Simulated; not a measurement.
**Br on the 1x1 (100) surface of beta Ga2O3 (cut with top plane Ga + 2 O), one in a 2x1 cell, started at the site 'top Ga'**

Host crystal: beta Ga2O3, with a band gap (PBE, scalar-relativistic without spin-orbit coupling).

Method: PBE (plane waves to 420 eV, PAW).

Model: 41-atom slab, 10.2 Å thick at the start under the adsorbate (thin: gaps and levels are the slab's own), 3x4x1 mesh, Fermi-Dirac 0.01 eV, dipole correction, 20 atoms held, the rest relaxed; held to the start's symmetry, so lower structures may exist; spin-polarised, ending with about 1.0 μB a cell, a value that depends on the mesh; orders that need a larger cell were not tried, no spin-orbit, no U, no dispersion correction. The slab shows no gap over 0.04 eV on its mesh. At the end it is bonded to Ga. In PBE this state lies 0.08 eV over the lowest of the starts that converged ('top O', where the adsorbate is not bonded to the surface).

- adsorption energy against ½ Br2(g) = 0.91 eV
- change of the step from the bottom to the top vacuum level, against the clean slab = 0.33 eV
- energy released by relaxation = 0.25 eV
- height of the binding atom over the mean of the host atoms within 0.3 Å of the top one = 2.570 Å
- nearest host atoms of the binding atom = Ga at 2.61 Å, O at 3.21 Å, O at 3.21 Å
- largest move of a host atom = 0.16 Å
- caution = the clean host was not checked against rearrangement in a larger or rattled cell
- cost = very roughly 21 core-minutes

A negative adsorption energy means that the adsorbate is more stable on the surface than in its reference.
